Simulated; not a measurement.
```yaml
crystal:
  lattice:
    - [-3.03798, 3.00696, 2.35372]
    - [3.04627, -3.10517, 2.48611]
    - [3.04586, 3.11305, -2.47581]
  atoms:
    - { symbol: Al, position: [0.65374, 0.15311, 0.81541] }
    - { symbol: Al, position: [0.84676, 0.66267, 0.49938] }
    - { symbol: Al, position: [0.15324, 0.33733, 0.50062] }
    - { symbol: Al, position: [0.34626, 0.84689, 0.18459] }
    - { symbol: Cu, position: [0.25023, 0.25220, 0.00244] }
    - { symbol: Cu, position: [0.74977, 0.74780, 0.99756] }
```

No spin polarisation.

Calculations: PBE, no spin-orbit coupling, earlier PAW set. k-mesh 12×12×12 (Γ-centred); smearing 0.05 eV (Fermi–Dirac).

Predict the band gap.

Zero.

What pressure (mean of the normal stresses, compression positive) does the calculation give?

-0.8 GPa.

What is the computed space group?

P-1 (No. 2).

The cells carry an imposed strain or load. Whether these cells are dynamically stable was not tested. All final runs are without spin polarisation. The cell was made from Al$_{2}$Cu (space group I4/mcm, No. 140) by this change: strain tensor (xx, yy, zz, yz, xz, xy) = (+0.54, +1.00, −0.70, −2.02, +0.17, +0.13) %.
